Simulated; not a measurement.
Start of a relaxation of zinc blende GaP, (111) cell, strained to AlAs (held in plane at the lattice of AlAs):

```
CELL_PARAMETERS angstrom
      4.05084     0.00000     0.00000
     -2.02542     3.50813     0.00000
      0.00000     0.00000     9.27372
ATOMIC_POSITIONS crystal
  Ga 0.00000 0.00000 0.00000
  P  0.00000 0.00000 0.25000
  Ga 0.33333 0.66667 0.33333
  P  0.33333 0.66667 0.58333
  Ga 0.66667 0.33333 0.66667
  P  0.66667 0.33333 0.91667
```

These are PBE (plane waves to 420 eV, PAW) values and carry that method's errors. Scalar-relativistic, without spin–orbit coupling. Its k-point mesh 9×9×4, Fermi–Dirac width 0.01 eV.

Held fixed: cell quantities a, b, angles; free forces relaxed under 0.01 eV/Å.

Task: What does it relax into, and how much energy is released?

Result: The energy falls by 0.050 eV, and the end has space group R3m, which the start had and the run cannot lower.

```
CELL_PARAMETERS angstrom
      4.05084     0.00000     0.00000
     -2.02542     3.50813     0.00000
      0.00000     0.00000     9.39065
ATOMIC_POSITIONS crystal
  Ga 0.00000 0.00000 0.99786
  P  0.00000 0.00000 0.25214
  Ga 0.33333 0.66667 0.33120
  P  0.33333 0.66667 0.58547
  Ga 0.66667 0.33333 0.66453
  P  0.66667 0.33333 0.91880
```
